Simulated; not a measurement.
A structure of Pb-slab on GaS (a run towards one local minimum of the spacing) (the planes next to the gap being S below and Pb above; layers strained to one cell) off equilibrium:

```yaml
crystal:
  lattice:
    - [3.59134, 0.00000, 0.00000]
    - [-1.79567, 3.11019, 0.00000]
    - [0.00000, 0.00000, 34.13100]
  atoms:
    - { symbol: S, position: [0.66667, 0.33333, 0.26369] }
    - { symbol: Ga, position: [0.33333, 0.66667, 0.29563] }
    - { symbol: Ga, position: [0.33333, 0.66667, 0.36770] }
    - { symbol: S, position: [0.66667, 0.33333, 0.39964] }
    - { symbol: Pb, position: [0.66667, 0.33333, 0.48460] }
    - { symbol: Pb, position: [0.00000, 0.00000, 0.56851] }
    - { symbol: Pb, position: [0.33333, 0.66667, 0.65241] }
    - { symbol: Pb, position: [0.66667, 0.33333, 0.73631] }
```

Calculation: PBE (plane waves to 420 eV, PAW). Spin–orbit coupling is left out. Its k-point mesh 15×15×1, Fermi–Dirac width 0.05 eV. A dipole correction is on.

Task: What forces act on the atoms (eV/Å, in the order given)?

Result: 
```tsv
atom	Fx	Fy	Fz
S1	0.000	0.000	-0.089
Ga2	0.000	0.000	-0.007
Ga3	0.000	0.000	-0.436
S4	0.000	0.000	-0.273
Pb5	0.000	0.000	0.715
Pb6	0.000	0.000	0.075
Pb7	0.000	0.000	0.124
Pb8	0.000	0.000	-0.109
```
